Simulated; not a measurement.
(Si)2/(Ge)1 zinc blende (111) superlattice on Si, space group P-3m1.

```xyz
6
Lattice="3.8679 0.0000 0.0000 -1.9339 3.3497 0.0000 0.0000 0.0000 9.6783" Properties=species:S:1:pos:R:3 pbc="T T T"
Si     0.0000     0.0000    -0.0181
Si     0.0000     0.0000     2.3463
Si     0.0000     2.2331     3.1347
Si     0.0000     2.2331     5.4991
Ge     1.9339     1.1166     6.3389
Ge     1.9339     1.1166     8.8203
```

The numbers are results of PBE (plane waves to 420 eV, PAW), not measurements. Spin–orbit coupling is left out; PBE gaps are too small against experiment. Its k-point mesh 9×9×3, Fermi–Dirac width 0.01 eV.

Problem. List the levels next to the gap at Γ of this cell's own (folded) zone, from the top of the valence band (the table ends after a fixed count of bands, which can cut a degenerate set).

Solution. 
| band | E − E_v (eV) |
|---|---|
| v4 | -0.916 |
| v3 | -0.255 |
| v2 | 0.000 |
| v1 | 0.000 |
| c1 | 1.340 |
| c2 | 1.502 |
| c3 | 1.967 |
| c4 | 2.470 |
